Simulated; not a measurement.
## MoS2: carrier doping

Base system: MoS2 (space group R3m, No. 160; layered, stacked along the Cartesian z axis).

```yaml
crystal:
  lattice:
    - [1.57655, 0.91022, 5.99710]
    - [-1.57655, 0.91022, 5.99710]
    - [0.00000, -1.82045, 5.99710]
  atoms:
    - { symbol: Mo, position: [0.00002, 0.00002, 0.00002] }
    - { symbol: S, position: [0.75355, 0.75355, 0.75355] }
    - { symbol: S, position: [0.57974, 0.57974, 0.57974] }
```

Carriers are added at fixed cell with a uniform background; the Fermi–Dirac width is that of 300 K.

Levels (PAW): PBE-D3(BJ) (420 eV, spin-orbit coupling left out); r2SCAN+rVV10 (500 eV, scalar-relativistic without spin-orbit coupling).

The base cell above is that of PBE-D3(BJ); each level relaxes its own structures.

```json
[
 {"case": "electrons 2.0×10^21 cm⁻³", "gap between the host's bands, PBE-D3(BJ)": "0.75 eV", "gap between the host's bands, r2SCAN+rVV10": "1.02 eV"},
 {"case": "electrons 3.0×10^21 cm⁻³", "gap between the host's bands, PBE-D3(BJ)": "0.74 eV", "gap between the host's bands, r2SCAN+rVV10": "1.01 eV"},
 {"case": "electrons 5.0×10^21 cm⁻³", "gap between the host's bands, PBE-D3(BJ)": "0.72 eV", "gap between the host's bands, r2SCAN+rVV10": "1.00 eV"},
 {"case": "electrons 7.0×10^21 cm⁻³", "gap between the host's bands, PBE-D3(BJ)": "0.71 eV", "gap between the host's bands, r2SCAN+rVV10": "0.98 eV"},
 {"case": "holes 2.0×10^21 cm⁻³", "gap between the host's bands, PBE-D3(BJ)": "0.80 eV", "gap between the host's bands, r2SCAN+rVV10": "0.98 eV"},
 {"case": "holes 3.0×10^21 cm⁻³", "gap between the host's bands, PBE-D3(BJ)": "0.81 eV", "gap between the host's bands, r2SCAN+rVV10": "0.97 eV"},
 {"case": "holes 5.0×10^21 cm⁻³", "gap between the host's bands, PBE-D3(BJ)": "0.81 eV", "gap between the host's bands, r2SCAN+rVV10": "0.95 eV"},
 {"case": "holes 7.0×10^21 cm⁻³", "gap between the host's bands, PBE-D3(BJ)": "0.81 eV", "gap between the host's bands, r2SCAN+rVV10": "0.94 eV"}
]
```

PBE-D3(BJ) lies below r2SCAN+rVV10 in every row, by roughly 0.1 eV to 0.3 eV. They disagree on the order of holes 2.0×10^21 cm⁻³ and electrons 2.0×10^21 cm⁻³ and of most other pairs of a hole-doped and an electron-doped case.

Carriers are added with a uniform compensating background; total energy and stress of such cells depend on the potential's zero and are not compared; many-body gap narrowing is missing at this level. No phonon test of stability was made.
